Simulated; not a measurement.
The reference is Ti in the hcp (Mg type) structure (space group P6_3/mmc, No. 194; a = 2.936 Å, c = 4.640 Å; relaxed with 0.1 eV smearing).

Structures relaxed with plane-wave PAW DFT at the r2SCAN level (unnamed code 500 eV), spin-orbit coupling left out.

Base:

Simulated powder pattern, Mo Kα, λ = 0.71073 Å (kinematic, ideal powder, no thermal factors, no anomalous dispersion; the 10 strongest lines at most, above 2 %, up to 2θ = 40°):

| 2θ (°) | I/Imax (%) | hkl |
|---|---|---|
| 16.07 | 24 | (100) |
| 17.62 | 25 | (002) |
| 18.34 | 100 | (101) |
| 23.93 | 15 | (102) |
| 28.01 | 17 | (110) |
| 31.20 | 18 | (103) |
| 32.46 | 2.6 | (200) |
| 33.29 | 19 | (112) |
| 33.69 | 14 | (201) |
| 37.17 | 3.1 | (202) |

Now apply this change: an isotropic linear strain of +2.00 %; the atoms relax in the strained cell.

**Question.** How do the reflections move or split?

**Answer.** 
Simulated powder pattern, Mo Kα, λ = 0.71073 Å (kinematic, ideal powder, no thermal factors, no anomalous dispersion; the 10 strongest lines at most, above 2 %, up to 2θ = 40°):

| 2θ (°) | I/Imax (%) | hkl |
|---|---|---|
| 15.75 | 24 | (100) |
| 17.27 | 25 | (002) |
| 17.98 | 100 | (101) |
| 23.46 | 15 | (102) |
| 27.45 | 18 | (110) |
| 30.57 | 18 | (103) |
| 31.81 | 2.6 | (200) |
| 32.62 | 19 | (112) |
| 33.01 | 14 | (201) |
| 36.41 | 3.2 | (202) |

The indices refer to the base's conventional cell; one index is shown for lines that coincide.

Whether these cells are dynamically stable was not tested. All final runs are without spin polarisation.
